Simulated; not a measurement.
Consider a 40-atom cell of Li(Nb,Ta)O3 started in the LiNbO3 type structure, site fractions Nb 0.250, Ta 0.750, short-range order +0.11 in the first shell of the mixed sites (0 is random, a negative value favours unlike neighbours), space group Cc at the end. Its start:

```
CELL_PARAMETERS angstrom
     -0.00011    -6.01456    -4.67788
     -5.20874     3.00727    -4.67799
      5.20871     3.00737    -4.67788
ATOMIC_POSITIONS crystal
  Li 0.77768 0.77712 0.27835
  Li 0.78151 0.27960 0.77774
  Li 0.27957 0.78117 0.78022
  Li 0.27884 0.27971 0.28007
  Li 0.28022 0.28117 0.77957
  Li 0.27774 0.77960 0.28151
  Li 0.77835 0.27712 0.27768
  Li 0.78007 0.77971 0.77884
  Nb 0.49764 0.50056 0.99853
  Ta 0.49480 0.99405 0.49792
  Ta 0.99445 0.49482 0.49411
  Ta 0.99749 0.99535 0.99393
  Ta 0.99411 0.99482 0.49445
  Ta 0.99792 0.49405 0.99480
  Nb 0.49853 0.00056 0.99764
  Ta 0.49394 0.49535 0.49749
  O  0.73564 0.03662 0.41898
  O  0.73680 0.54034 0.91880
  O  0.23501 0.03862 0.91626
  O  0.23581 0.53545 0.41824
  O  0.91970 0.73588 0.53613
  O  0.91769 0.23598 0.03573
  O  0.41475 0.73546 0.04123
  O  0.42024 0.23570 0.53877
  O  0.03824 0.92042 0.23559
  O  0.03610 0.41980 0.73552
  O  0.53782 0.91470 0.73509
  O  0.53881 0.41704 0.23699
  O  0.03613 0.23588 0.41970
  O  0.03877 0.73570 0.92024
  O  0.54123 0.23546 0.91475
  O  0.53573 0.73598 0.41769
  O  0.23552 0.91980 0.53610
  O  0.23509 0.41470 0.03782
  O  0.73699 0.91704 0.03881
  O  0.73559 0.42042 0.53824
  O  0.91824 0.03545 0.73581
  O  0.91898 0.53662 0.23564
  O  0.41880 0.04034 0.23680
  O  0.41626 0.53862 0.73500
```

The mixing enthalpy is taken against the end members in the LiNbO3 type type (which need not be the stable form of LiNbO3 and LiTaO3), relaxed in the same cell and mesh.

Methods: PBE (plane waves to 420 eV, PAW); PBE with spin-orbit coupling (plane waves to 420 eV, PAW). Geometries and values that name no level are of the first. Values not marked SOC have no spin–orbit coupling; the runs are not spin-polarised; PBE gaps are too small against experiment. Its k-point mesh 3×3×3, Fermi–Dirac width 0.01 eV.

```
end member  weight  volume per atom (Å³)  PBE gap (eV)
----------  ------  --------------------  ------------
LiNbO3       0.250                 10.90          3.53
LiTaO3       0.750                 10.83          3.80
```

Q: Predict the alloy's volume, bond lengths, mixing enthalpy and gap.

A: 
* **volume per atom**: 10.85 Å³
* **Li–O bonds**: 2.185 Å on average, from 2.059 to 2.314 (48)
* **Li–Ta bonds**: 3.214 Å on average, from 3.034 to 3.426 (42)
* **O–Ta bonds**: 2.009 Å on average, from 1.904 to 2.121 (36)
* **Li–Nb bonds**: 3.212 Å on average, from 3.061 to 3.398 (14)
* **mixing enthalpy per site of the mixed sublattice**: 3 meV
* **departure of the mean lattice parameter from Vegard's line**: under 0.15 %, inside the noise of the relaxations
* **PBE gap over the mesh and listed points off it**: 3.62 eV
* **PBE+SOC gap over the mesh and listed points off it**: 3.60 eV
